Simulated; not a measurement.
zinc blende MgTe, (001) cell, strained to CdTe -3.0% (MgTe held in this type, which need not be the stable form; held in plane at the lattice of CdTe strained by -3 %): strain -1.39 and -1.39 % in plane, +1.71 % along the normal after relaxing.

```xyz
4
Lattice="4.5394 0.0000 0.0000 0.0000 4.5394 0.0000 0.0000 0.0000 6.6212" Properties=species:S:1:pos:R:3 pbc="T T T"
Mg     0.0000     0.0000     0.0000
Te     2.2697     0.0000     1.6553
Mg     2.2697     2.2697     3.3106
Te     0.0000     2.2697     4.9659
```

Values marked by level come from PBE (plane waves to 420 eV, PAW); PBE with spin-orbit coupling (plane waves to 420 eV, PAW); HSE06 (plane waves to 420 eV, PAW); HSE06 with spin-orbit coupling (plane waves to 420 eV, PAW). Geometries and values that name no level are of the first. Values not marked SOC have no spin–orbit coupling. Its k-point mesh 7×7×5, Fermi–Dirac width 0.01 eV. HSE06 ran on meshes of its own (5×5×3, 4×4×3); its edges and gaps are taken over the mesh and over extra points off it, mostly where PBE has its edges.

All levels ran on one geometry.

```json
[
 {"level": "PBE", "mesh": "7×7×5", "gap (eV)": "2.34", "valence edge over the mean potential (eV)": "-0.35", "conduction edge (eV)": "1.99"},
 {"level": "HSE06", "mesh": "5×5×3", "gap (eV)": "3.19", "valence edge over the mean potential (eV)": "-0.88", "conduction edge (eV)": "2.30"},
 {"level": "PBE+SOC", "mesh": "7×7×5", "gap (eV)": "2.08", "valence edge over the mean potential (eV)": "-0.08", "conduction edge (eV)": "2.00"},
 {"level": "HSE06+SOC", "mesh": "4×4×3", "gap (eV)": "2.90", "valence edge over the mean potential (eV)": "-0.59", "conduction edge (eV)": "2.31"}
]
```
